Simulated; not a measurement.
H on the 1x1 (001) surface of TiAl3 (cut with top plane 2 Al), one in a 1x1 cell, started at the site 'bridge Al-Al (span 2.7 Å)'

All values below come from PBE (plane waves to 420 eV, PAW).

Set-up: 11 atoms, 8.4 Å thick at the start under the adsorbate (thin: gaps and levels are the slab's own); mesh 8x8x1; 0.1 eV smearing; dipole correction on; 4 atoms held, the rest relaxed; held to the start's symmetry, so lower structures may exist; no spin, no spin-orbit, no U, no dispersion correction. At the end it is bonded to 2 Al. In PBE it is, or lies within 0.03 eV of, the lowest of the starts that converged.

```
Property                                                                                                                  Result
--------------------------------------------------------------------------------------  ----------------------------------------
adsorption energy against ½ H2(g)                                                                                       0.074 eV
work function of the top face                                                                                            4.26 eV
change of the work function                                                                                             0.004 eV
change of the step from the bottom to the top vacuum level, against the clean slab                                      0.030 eV
energy released by relaxation                                                                                            0.45 eV
height of the binding atom over the mean of the host atoms within 0.3 Å of the top one                                  119.1 pm
nearest host atoms of the binding atom                                                  Al at 1.80 Å, Al at 1.80 Å, Al at 3.48 Å
largest move of a host atom                                                                                               0.06 Å
cost                                                                                                     roughly 60 core-seconds
```

A negative adsorption energy means that the adsorbate is more stable on the surface than in its reference.
